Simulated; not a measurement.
Defect migration in RbCl (Fm-3m): interstitial H, charge state +1. The step: a concerted move, in which H travels most; the atom moves 2.35 Å along (0.25, 0.00, -0.25) of the unit cell; the moving atom starts with neighbours 2 Cl at 1.58 Å and ends with 2 Cl at 1.58 Å. DFT values are from the program (plane-wave PAW, 420 eV unless said) in a cell of 64 host sites, spin-restricted, static, with no finite-size correction. The charge state is imposed; whether it is stable for some Fermi level was not computed. Sites that were not tried may lie lower. For the PBE band: the saddle point's order was not checked, and it lies on a symmetry element of the cell, where a band can be held.

```tsv
Level	Forward barrier (eV)	Cost of the band or of the saddle's single point
PBE, the Γ point alone, band relaxed	0.39	roughly 40 core-minutes
PBE, a 2×2×2 k-point mesh shifted by half a step, same geometries	0.39	about 9 core-minutes (a rough figure)
r2SCAN at 500 eV, the Γ point alone, same geometries	(withheld)	roughly 2.9 core-minutes
```

**Question.** What belongs in the gaps?

**Answer.** 
- r2SCAN at 500 eV, the Γ point alone, same geometries, Forward barrier (eV): 0.35

The program is a code for electronic structure.
